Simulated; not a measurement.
Starting geometry of a relaxation of a model of amorphous Si$_{30}$N$_{41}$Lu, as a machine-learned potential (CHGNet) left it. It is a model cell: composition and starting density were chosen by hand, and all elements were melted together.

```
LuN41Si30
1.0
    9.34493     0.00000     0.00000
    0.00000     9.34493     0.00000
    0.00000     0.00000     9.34493
Si N Lu
30 41 1
Direct
  0.05892   0.96588   0.52730
  0.94282   0.46740   0.54916
  0.93634   0.95634   0.19823
  0.13989   0.65820   0.69762
  0.82747   0.53751   0.97079
  0.37953   0.49983   0.51416
  0.49102   0.35690   0.99362
  0.17104   0.52287   0.96867
  0.61449   0.23797   0.53801
  0.40858   0.74506   0.28151
  0.41633   0.78784   0.60197
  0.36746   0.02404   0.50431
  0.66061   0.81442   0.80431
  0.65341   0.63485   0.51404
  0.36500   0.32197   0.77421
  0.15912   0.26149   0.51834
  0.00213   0.27007   0.06934
  0.54413   0.20206   0.27472
  0.41244   0.02305   0.84932
  0.19017   0.83280   0.99893
  0.94714   0.74324   0.44838
  0.27037   0.37954   0.22140
  0.67338   0.39947   0.73353
  0.86067   0.85125   0.95956
  0.11837   0.11977   0.80932
  0.85346   0.11141   0.76851
  0.99442   0.53182   0.22382
  0.87956   0.25377   0.32671
  0.73206   0.72943   0.22638
  0.57574   0.91476   0.09676
  0.69964   0.25467   0.37165
  0.96988   0.17443   0.90518
  0.97834   0.29444   0.48160
  0.01790   0.87910   0.04920
  0.66524   0.43188   0.91867
  0.76140   0.73930   0.40901
  0.05129   0.79163   0.59621
  0.17327   0.69076   0.88235
  0.05274   0.50611   0.68034
  0.58971   0.74477   0.65111
  0.72209   0.22097   0.68824
  0.22043   0.24206   0.69873
  0.48053   0.15105   0.45035
  0.31141   0.63720   0.62247
  0.38907   0.95979   0.67461
  0.23562   0.00304   0.91297
  0.52895   0.89433   0.91768
  0.76794   0.89767   0.12844
  0.46204   0.34712   0.17845
  0.49786   0.59245   0.40795
  0.85108   0.62135   0.13999
  0.55878   0.74941   0.17909
  0.33849   0.44139   0.91418
  0.19638   0.08060   0.45606
  0.17717   0.53453   0.16133
  0.75688   0.49930   0.59582
  0.78875   0.69924   0.88310
  0.18356   0.24863   0.12818
  0.49710   0.38262   0.63796
  0.78649   0.95154   0.82293
  0.46549   0.20306   0.87829
  0.28693   0.81651   0.15545
  0.38986   0.85771   0.42890
  0.99153   0.89966   0.36279
  0.99527   0.44651   0.95568
  0.99166   0.57511   0.40166
  0.94122   0.13054   0.20600
  0.00412   0.06376   0.66956
  0.50251   0.05823   0.17401
  0.91373   0.37363   0.19940
  0.26854   0.38211   0.41852
  0.25707   0.04406   0.20524
```

All values below come from PBE, scalar-relativistic without spin-orbit coupling (plane waves to 420 eV, PAW). Sampling: the zone centre alone; Fermi-Dirac width 0.02 eV; no spin polarisation. The cell may change its shape at fixed volume.

Neighbours within Si-Si 2.60 Å, Si-N 2.38 Å, Si-Lu 3.28 Å, N-N 1.70 Å, N-Lu 2.84 Å, Lu-Lu 4.11 Å count as bonded. Two cations that share two anions don't count as bonded, nor two that share one unless they lie closer than Si-Si 2.38 Å, Si-Lu 3.19 Å, Lu-Lu 4.00 Å.

What does the relaxation do?

The energy falls by 29 meV/atom in 16 steps, and the largest force component goes from 0.86 to 0.021 eV/Å. Self-consistency was reached. Stress components of up to 0.8 GPa stay. Mean coordination at one set of cut-offs (metal atoms count anions alone where O, N, F or Cl are present): Si 4.17 to 4.10, N 3.07 to 3.15, Lu 5.00 to 7.00. A later run seeded with moments lost them.

Which 6 atoms move most, and how (Å, apart from the cell's own change and a common shift)?


| atom | dx | dy | dz |
|---|---|---|---|
| Lu72 | -0.30 | 0.10 | -0.12 |
| N65 | 0.04 | 0.17 | 0.17 |
| N31 | 0.04 | -0.21 | -0.02 |
| Si17 | 0.04 | 0.18 | -0.09 |
| N67 | 0.17 | -0.06 | 0.10 |
| Si30 | -0.18 | -0.07 | 0.05 |
